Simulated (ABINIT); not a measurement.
**Input and output of a self-consistent single point for KHF2 (I4/mcm, 8 atoms in the cell) (ABINIT)**

Computed with LDA (PW92), PAW (JTH v2.0 LDA PAW) (plane waves; ABINIT 10.0.3).

The input file:

```
# KHF2, JTH v2.0 LDA PAW
pp_dirpath "./"
pseudos "K.LDA_PW-JTH.xml, H.LDA_PW-JTH.xml, F.LDA_PW-JTH.xml"
acell 3*1.0 Angstrom
rprim
        -2.7994550000    2.7994550000    3.3528350000
         2.7994550000   -2.7994550000    3.3528350000
         2.7994550000    2.7994550000   -3.3528350000
natom 8
ntypat 3
znucl 19 1 9
typat 1 1 2 2 3 3 3 3
xred
         0.7500000000    0.7500000000    0.0000000000
         0.2500000000    0.2500000000    0.0000000000
         0.5000000000    0.0000000000    0.5000000000
         0.0000000000    0.5000000000    0.5000000000
         0.3559400000    0.8559400000    0.2118800000
         0.6440600000    0.1440600000    0.7881200000
         0.8559400000    0.6440600000    0.5000000000
         0.1440600000    0.3559400000    0.5000000000
ecut 60 Ry
pawecutdg 120 Ry
pawovlp -1
ixc 7
occopt 3
tsmear 0.05 eV
nband 31
kptopt 1
ngkpt 7 7 7
nshiftk 1
shiftk 0 0 0
nstep 80
tolvrs 1.0e-10
prtwf 0
prtden 0
enunit 1
```

Output, abridged:

```
 Symmetries : space group I4/m c m (#140); Bravais tI (body-center tetrag.)

 -outvars: echo values of preprocessed input variables --------
            acell      1.8897261329E+00  1.8897261329E+00  1.8897261329E+00 Bohr
             ecut      3.00000000E+01 Hartree
           enunit           1
              ixc           7
         kptrlatt        7    0    0      0    7    0      0    0    7
          kptrlen      6.86273645E+01
            natom           8
            nband          31
            ngfft          50      50      50
          ngfftdg          72      72      72
             nkpt          40
            nstep          80
             nsym          16
           ntypat           3
           occopt           3
        pawecutdg      6.00000000E+01 Hartree
          pawovlp     -1.0000000000E+00
            rprim     -2.7994550000E+00  2.7994550000E+00  3.3528350000E+00
                       2.7994550000E+00 -2.7994550000E+00  3.3528350000E+00
                       2.7994550000E+00  2.7994550000E+00 -3.3528350000E+00
          spgroup         140
           tolvrs      1.00000000E-10
           tsmear      1.83746627E-03 Hartree
            typat      1  1  2  2  3  3  3  3
           useylm           1
             xred      7.5000000000E-01  7.5000000000E-01  0.0000000000E+00
                       2.5000000000E-01  2.5000000000E-01  0.0000000000E+00
                       5.0000000000E-01  0.0000000000E+00  5.0000000000E-01
                       0.0000000000E+00  5.0000000000E-01  5.0000000000E-01
                       3.5594000000E-01  8.5594000000E-01  2.1188000000E-01
                       6.4406000000E-01  1.4406000000E-01  7.8812000000E-01
                       8.5594000000E-01  6.4406000000E-01  5.0000000000E-01
                       1.4406000000E-01  3.5594000000E-01  5.0000000000E-01
            znucl       19.00000    1.00000    9.00000

== DATASET  1 ==================================================================

 Exchange-correlation functional for the present dataset will be:
  LDA: Perdew-Wang 92 LSD fit to Ceperley-Alder data - ixc=7
 Citation for XC functional:
  J.P.Perdew and Y.Wang, PRB 45, 13244 (1992)

 Real(R)+Recip(G) space primitive vectors, cartesian coordinates (Bohr,Bohr^-1):
 R(1)= -5.2902033  5.2902033  6.3359399  G(1)=  0.0000000  0.0945143  0.0789149
 R(2)=  5.2902033 -5.2902033  6.3359399  G(2)=  0.0945143  0.0000000  0.0789149
 R(3)=  5.2902033  5.2902033 -6.3359399  G(3)=  0.0945143  0.0945143  0.0000000
 Unit cell volume ucvol=  7.0927681E+02 bohr^3
 Angles (23,13,12)=  1.14686981E+02  1.14686981E+02  9.94785724E+01 degrees

 Coarse grid specifications (used for wave-functions):

 getcut: wavevector=  0.0000  0.0000  0.0000  ngfft=  50  50  50
         ecut(hartree)=     30.000   => boxcut(ratio)=   2.06918

 Fine grid specifications (used for densities):

 getcut: wavevector=  0.0000  0.0000  0.0000  ngfft=  72  72  72
         ecut(hartree)=     60.000   => boxcut(ratio)=   2.10617

   2.33004271E+03                                ecore*ucvol(ha*bohr**3)

_setup2: Arith. and geom. avg. npw (full set) are    5567.117    5567.107

--- !BeginCycle
solver: {iscf: 17, nstep: 80, nline: 4, wfoptalg: 10, }
tolerances: {tolvrs: 1.00E-10, }
...

     iter   Etot(hartree)      deltaE(h)  residm     nres2
 ETOT  1  -155.87317022485    -1.559E+02 1.965E-01 7.646E+01
 ETOT  2  -156.11791335435    -2.447E-01 9.256E-03 4.322E+01
 ETOT  3  -156.09160498747     2.631E-02 4.649E-03 4.552E+00
 ETOT  4  -156.08898480396     2.620E-03 3.552E-03 7.453E-01
 ETOT  5  -156.08872912580     2.557E-04 1.186E-03 6.271E-02
 ETOT  6  -156.08873339269    -4.267E-06 3.715E-04 2.589E-03
   [... 4 lines left out ...]
 ETOT 11  -156.08873307726     5.022E-10 7.110E-05 6.127E-08
 ETOT 12  -156.08873307725     2.387E-12 1.522E-04 5.489E-09
 ETOT 13  -156.08873307725     2.871E-12 4.043E-05 5.959E-10
 ETOT 14  -156.08873307725    -5.684E-14 8.188E-05 1.652E-10
 ETOT 15  -156.08873307725    -1.677E-12 2.066E-05 1.668E-12

 At SCF step   15       nres2   =  1.67E-12 < tolvrs=  1.00E-10 =>converged.

 Cartesian components of stress tensor (hartree/bohr^3)
  sigma(1 1)=  8.56239262E-05  sigma(3 2)=  0.00000000E+00
  sigma(2 2)=  8.56239262E-05  sigma(3 1)=  0.00000000E+00
  sigma(3 3)=  9.67650914E-05  sigma(2 1)=  0.00000000E+00

 ----iterations are completed or convergence reached----

 reduced coordinates (array xred) for    8 atoms
       0.750000000000      0.750000000000      0.000000000000
       0.250000000000      0.250000000000      0.000000000000
       0.500000000000      0.000000000000      0.500000000000
       0.000000000000      0.500000000000      0.500000000000
       0.355940000000      0.855940000000      0.211880000000
       0.644060000000      0.144060000000      0.788120000000
       0.855940000000      0.644060000000      0.500000000000
       0.144060000000      0.355940000000      0.500000000000
 cartesian forces (eV/Angstrom) at end:
    1      0.00000000000000     0.00000000000000     0.00000000000000
    2      0.00000000000000     0.00000000000000     0.00000000000000
    3      0.00000000000000     0.00000000000000     0.00000000000000
    4      0.00000000000000     0.00000000000000     0.00000000000000
    5     -0.11883877783536    -0.11883877783536     0.00000000000000
    6      0.11883877783536     0.11883877783536     0.00000000000000
    7      0.11883877783536    -0.11883877783536    -0.00000000000000
    8     -0.11883877783536     0.11883877783536    -0.00000000000000
 frms,max,avg= 6.8611600E-02 1.1883878E-01   0.000E+00  0.000E+00  0.000E+00 e/A
 length scales=  1.889726132886  1.889726132886  1.889726132886 bohr
              =  1.000000000000  1.000000000000  1.000000000000 angstroms
 Fermi (or HOMO) energy (eV) =  -0.73614   Average Vxc (eV)=  -9.24540
 Eigenvalues (   eV  ) for nkpt=  40  k points:
 kpt#   1, nband= 31, wtk=  0.00292, kpt=  0.0000  0.0000  0.0000 (reduced coord)
 -27.05671  -26.91060  -22.12463  -21.93657  -20.83416  -20.83416  -11.17950  -10.77564
 -10.77564  -10.67877  -10.67877  -10.41397   -6.74463   -6.23323   -3.24765   -3.24765
  -3.12768   -2.70768   -2.43436   -2.30206   -2.30206   -2.15954   -2.15954   -2.08419
   4.85031    7.70842    8.60574    8.67277    9.62637    9.62637   11.59278
 prteigrs : prtvol=0 or 1, do not print more k-points.

--- !EnergyTerms
comment             : Components of total free energy in Hartree
kinetic             :  5.54837912752219E+01
hartree             :  4.58991390806161E+01
xc                  : -2.16447014078727E+01
Ewald energy        : -1.02757234216116E+02
psp_core            :  3.28509641306730E+00
local_psp           : -1.46672189558829E+02
spherical_terms     :  1.03173651242316E+01
internal            : -1.56088733289682E+02
'-kT*entropy'       : -4.77488401561862E-14
total_energy        : -1.56088733289682E+02
total_energy_eV     : -4.24739043776669E+03
...

-Cartesian components of stress tensor (GPa)         [Pressure= -2.6284E+00 GPa]
- sigma(1 1)=  2.51914246E+00  sigma(3 2)=  0.00000000E+00
- sigma(2 2)=  2.51914246E+00  sigma(3 1)=  0.00000000E+00
- sigma(3 3)=  2.84692680E+00  sigma(2 1)=  0.00000000E+00

 Calculation completed.
```

The run converged in 15 iterations.

The starting cell comes from a database of computed structures (which also holds hypothetical and non-ambient phases and stackings), without a prior relaxation at this level.

These are the values that this program gave, and no reference: the one-centre exchange-correlation terms come from a truncated expansion.

Cost on one core of a shared machine: roughly 10 min.
